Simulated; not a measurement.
Consider this model of amorphous Zr24O48.

```xyz
72
Lattice="9.5880 0.0000 0.0000 0.0000 9.5880 0.0000 0.0000 0.0000 9.5880" Properties=species:S:1:pos:R:3 pbc="T T T"
Zr     3.4588     6.4524     7.1937
Zr     9.1126     4.1613     1.2696
Zr     3.6607     0.0403     6.2281
Zr     2.1115     2.0172     2.2822
Zr     0.9852     0.8890     8.2737
Zr     7.4477     1.9270     7.1202
Zr     1.3646     4.9313     3.9824
Zr     6.7008     7.3668     1.0659
Zr     8.0005     1.0039     1.2098
Zr     0.8901     8.4770     2.4772
Zr     0.3070     1.2625     4.8998
Zr     0.6433     4.1624     7.4854
Zr     6.5275     7.5380     6.8822
Zr     3.1550     5.7327     1.3120
Zr     0.1386     6.9880     9.1855
Zr     4.6441     7.2760     3.6673
Zr     6.4897     4.4477     8.8259
Zr     4.4465     3.8701     5.4112
Zr     5.3256     2.8727     2.2276
Zr     7.5923     4.8394     4.8182
Zr     0.4008     7.4165     6.0195
Zr     3.9485     2.6011     8.5613
Zr     7.0504     0.0179     4.3096
Zr     3.7381     8.9951     0.3981
O      8.8205     0.2461     3.0045
O      8.6558     8.3615     0.9520
O      4.3120     2.0729     6.3546
O      1.8896     2.8311     8.4686
O      5.7730     9.0090     0.3886
O      7.7783     1.8814     4.9901
O      8.4789     0.9688     8.7778
O      0.9948     2.8823     3.9721
O      6.4047     1.1843     2.6145
O      5.9797     2.3693     8.5354
O      5.9949     6.4008     8.5124
O      3.3200     8.1743     2.2776
O      7.8961     5.7522     0.5054
O      9.5042     5.0773     5.6837
O      8.8533     4.8054     3.1466
O      8.9655     9.0272     5.3878
O      0.6726     4.9707     9.3631
O      8.4140     7.0757     7.5632
O      4.9429     9.0780     4.6532
O      5.9155     4.1491     3.8004
O      2.5033     4.5237     5.6935
O      4.5382     4.0928     0.5907
O      7.3532     6.7553     5.1825
O      4.8478     6.1898     5.5898
O      9.5330     2.2166     6.7860
O      3.2733     0.5927     8.3261
O      1.7776     4.1633     1.9337
O      3.1895     5.7598     3.3853
O      6.5916     3.9392     6.4262
O      8.3227     3.7909     8.2824
O      4.5727     8.2046     7.3613
O      2.5429     7.8060     5.8468
O      4.2450     4.4509     7.6113
O      6.7256     0.0058     6.5244
O      0.7562     7.0508     4.0036
O      1.7511     0.7280     6.2785
O      6.5901     7.9802     3.0066
O      3.7472     2.7758     3.5415
O      1.2316     6.8039     1.3825
O      0.8660     8.5190     8.0279
O      5.1343     6.3082     1.8270
O      3.8797     1.6521     1.0984
O      1.4073     6.1466     7.4837
O      0.0785     2.1899     1.3726
O      1.7830     0.4520     3.5570
O      7.2015     3.2042     1.1366
O      3.2928     7.0338     9.2928
O      1.6738     0.1976     0.8486
```

Computed with PBE, scalar-relativistic without spin-orbit coupling (plane waves to 420 eV, PAW).

It comes from a melt-quench run on a machine-learned potential (CHGNet), relaxed afterwards by DFT. O atoms were pushed apart under 1.9 Å during the dynamics, to hinder bonds among them. The hot cell started wider than the set density and was brought back towards it in steps. It is the lowest in DFT energy of 2 quenches. It is a model cell: composition and starting density were chosen by hand, and all elements were melted together. No dispersion term was used. Its density started from a set value of 5.24 and ended at 5.57 g/cm³. The quench (nominally 73 K/ps over its main leg) was far faster than any real one, so the model tends to hold more defects than a real film. One small periodic cell is one sample of the glass; other quenches scatter about these values. The volume was free in the relaxation, at fixed shape. Stress components on the final sampling reach 0.7 GPa.

Cut-offs for bonds: Zr-Zr 3.41 Å, Zr-O 2.70 Å, O-O 1.58 Å. Two cations that share two anions don't count as bonded, nor two that share one unless they lie closer than Zr-Zr 3.32 Å.

Give the coordination numbers, mean bond lengths and angles.


| Property | Result |
|---|---|
| Mean coordination of Zr by anions | 6.62 (1 with 5, 8 with 6, 14 with 7, 1 with 8) |
| Mean coordination of O | 3.31 (2 with 2, 29 with 3, 17 with 4) |
| Mean Zr-O bond | 2.179 Å (spread 0.132 Å, 159 counted) |
| Bond angle at Zr | mean 101.8°, spread 29.5° |
| Bond angle at O | mean 112.3°, spread 16.2° |

List the pairs of like atoms that count as bonded by the rules above.

There are none by these rules.

What Bader charges do the atoms carry, from a run on the zone centre alone?

Means (range): Zr +2.57 e (+2.53 to +2.60), O -1.29 e (-1.34 to -1.22).
```
atom  charge (e)
----  ----------
Zr1        +2.57
Zr2        +2.57
Zr3        +2.60
Zr4        +2.57
Zr5        +2.58
Zr6        +2.58
Zr7        +2.58
Zr8        +2.54
Zr9        +2.57
Zr10       +2.58
Zr11       +2.56
Zr12       +2.58
Zr13       +2.53
Zr14       +2.57
Zr15       +2.57
Zr16       +2.57
Zr17       +2.55
Zr18       +2.57
Zr19       +2.57
Zr20       +2.56
Zr21       +2.58
Zr22       +2.57
Zr23       +2.58
Zr24       +2.59
O25        -1.29
O26        -1.34
O27        -1.29
O28        -1.30
O29        -1.25
O30        -1.29
O31        -1.28
O32        -1.27
O33        -1.26
O34        -1.28
O35        -1.28
O36        -1.27
O37        -1.32
O38        -1.33
O39        -1.28
O40        -1.29
O41        -1.22
O42        -1.28
O43        -1.29
O44        -1.30
O45        -1.28
O46        -1.33
O47        -1.23
O48        -1.33
O49        -1.30
O50        -1.31
O51        -1.30
O52        -1.26
O53        -1.31
O54        -1.26
O55        -1.25
O56        -1.27
O57        -1.30
O58        -1.28
O59        -1.27
O60        -1.25
O61        -1.26
O62        -1.29
O63        -1.28
O64        -1.25
O65        -1.27
O66        -1.33
O67        -1.29
O68        -1.27
O69        -1.26
O70        -1.33
O71        -1.29
O72        -1.33
```
